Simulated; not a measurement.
## PBE-D3(BJ) against r2SCAN+rVV10: SnS2, tensor shear ε_xy = +0.94 %

The reference is SnS2 in the CdI2 type structure (space group P-3m1, No. 164; a = 3.6694 Å, c = 5.8062 Å; layered, stacked along the Cartesian z axis). Axes: x lies along a and z along c of the hexagonal cell.

(Cell as relaxed with PBE-D3(BJ).)

Levels (PAW): PBE-D3(BJ) (420 eV, scalar-relativistic without spin-orbit coupling); r2SCAN+rVV10 (500 eV, scalar-relativistic without spin-orbit coupling).

Each level relaxes its own structure.

| base | PBE-D3(BJ) | r2SCAN+rVV10 |
|---|---|---|
| volume per atom | 22.57 Å³ | 23.07 Å³ |
| lattice parameter a | 366.9 pm | 366.1 pm |
| band gap | 1.27 eV | 1.76 eV |

Now apply this change: tensor shear ε_xy = +0.94 % (engineering shear γ = 0.0188); the atoms relax in the strained cell.

```csv
quantity,PBE-D3(BJ),r2SCAN+rVV10
"stress (xx, yy, zz, yz, xz, xy; compression positive)","(0.00, 0.04, 0.00, 0.00, 0.02, -0.88) GPa",___
energy relative to the base (free energy F),+1.2 meV/atom,___
shortest interatomic distance,257.1 pm,___
```

**Question.** Given the PBE-D3(BJ) results, estimate those of r2SCAN+rVV10.

**Answer.** 
- stress (xx, yy, zz, yz, xz, xy; compression positive), r2SCAN+rVV10: (0.00, 0.04, 0.00, 0.00, 0.02, -0.93) GPa
- energy relative to the base (free energy F), r2SCAN+rVV10: +1.3 meV/atom
- shortest interatomic distance, r2SCAN+rVV10: 255.8 pm

PBE-D3(BJ)'s shortest interatomic distance lies 1.3 pm above r2SCAN+rVV10's (0.5 %). Neither level is exact; r2SCAN+rVV10 is the comparison here, not a measurement.

Whether these cells are dynamically stable was not tested.
